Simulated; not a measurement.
# Ge/AlAs (001) superlattice on AlAs, mixed As/Ge interfaces in a 2x1 pattern

A (001) superlattice of 6 double layers of Ge and 6 of AlAs (Ge in the diamond structure, AlAs in zinc blende), in-plane lattice that of AlAs; at each interface one plane of anion sites holds As and Ge half and half, in a 2x1 pattern; the cell holds As12Ge24Al12.

Level of theory: PBE (plane waves to 420 eV, PAW). Scalar-relativistic, without spin–orbit coupling; PBE gaps are too small against experiment. Its k-point mesh 4×8×1, Fermi–Dirac width 0.01 eV.

- period = 34.57 Å
- in-plane lattice vector = 8.102 Å
- strain of bulk Ge held on this lattice, in plane and along the normal = -0.56 %, then +0.32 %
- PBE gap of the superlattice over the mesh and listed points off it = under 0.05 eV
- slope of the mean potential energy in Ge = -0.5 MV/cm × e
- slope of the mean potential energy in AlAs = +0.7 MV/cm × e

```yaml
crystal:
  lattice:
    - [8.10244, 0.00000, 0.00000]
    - [0.00000, 4.05122, 0.00000]
    - [0.00000, 0.00000, 34.56642]
  atoms:
    - { symbol: As, position: [0.25000, 0.00000, 0.99940] }
    - { symbol: Ge, position: [0.75000, 0.00000, 0.00021] }
    - { symbol: Ge, position: [0.25000, 0.50000, 0.04337] }
    - { symbol: Ge, position: [0.75000, 0.50000, 0.04102] }
    - { symbol: Ge, position: [0.99492, 0.50000, 0.08386] }
    - { symbol: Ge, position: [0.50508, 0.50000, 0.08386] }
    - { symbol: Ge, position: [0.00270, 0.00000, 0.12555] }
    - { symbol: Ge, position: [0.49730, 0.00000, 0.12555] }
    - { symbol: Ge, position: [0.25000, 0.00000, 0.16802] }
    - { symbol: Ge, position: [0.75000, 0.00000, 0.16678] }
    - { symbol: Ge, position: [0.25000, 0.50000, 0.20971] }
    - { symbol: Ge, position: [0.75000, 0.50000, 0.20865] }
    - { symbol: Ge, position: [0.99844, 0.50000, 0.25098] }
    - { symbol: Ge, position: [0.50156, 0.50000, 0.25098] }
    - { symbol: Ge, position: [0.99836, 0.00000, 0.29280] }
    - { symbol: Ge, position: [0.50164, 0.00000, 0.29280] }
    - { symbol: Ge, position: [0.25000, 0.00000, 0.33390] }
    - { symbol: Ge, position: [0.75000, 0.00000, 0.33523] }
    - { symbol: Ge, position: [0.25000, 0.50000, 0.37554] }
    - { symbol: Ge, position: [0.75000, 0.50000, 0.37734] }
    - { symbol: Ge, position: [0.00394, 0.50000, 0.41815] }
    - { symbol: Ge, position: [0.49606, 0.50000, 0.41815] }
    - { symbol: Ge, position: [0.99332, 0.00000, 0.45989] }
    - { symbol: Ge, position: [0.50668, 0.00000, 0.45989] }
    - { symbol: As, position: [0.25000, 0.00000, 0.50141] }
    - { symbol: Ge, position: [0.75000, 0.00000, 0.50373] }
    - { symbol: Al, position: [0.25000, 0.50000, 0.54412] }
    - { symbol: Al, position: [0.75000, 0.50000, 0.54380] }
    - { symbol: As, position: [0.00075, 0.50000, 0.58538] }
    - { symbol: As, position: [0.49925, 0.50000, 0.58538] }
    - { symbol: Al, position: [0.00243, 0.00000, 0.62694] }
    - { symbol: Al, position: [0.49757, 0.00000, 0.62694] }
    - { symbol: As, position: [0.25000, 0.00000, 0.66893] }
    - { symbol: As, position: [0.75000, 0.00000, 0.66769] }
    - { symbol: Al, position: [0.25000, 0.50000, 0.71030] }
    - { symbol: Al, position: [0.75000, 0.50000, 0.70932] }
    - { symbol: As, position: [0.99855, 0.50000, 0.75117] }
    - { symbol: As, position: [0.50145, 0.50000, 0.75117] }
    - { symbol: Al, position: [0.99859, 0.00000, 0.79265] }
    - { symbol: Al, position: [0.50141, 0.00000, 0.79265] }
    - { symbol: As, position: [0.25000, 0.00000, 0.83342] }
    - { symbol: As, position: [0.75000, 0.00000, 0.83463] }
    - { symbol: Al, position: [0.25000, 0.50000, 0.87475] }
    - { symbol: Al, position: [0.75000, 0.50000, 0.87627] }
    - { symbol: As, position: [0.00344, 0.50000, 0.91692] }
    - { symbol: As, position: [0.49656, 0.50000, 0.91692] }
    - { symbol: Al, position: [0.99601, 0.00000, 0.95851] }
    - { symbol: Al, position: [0.50399, 0.00000, 0.95851] }
```
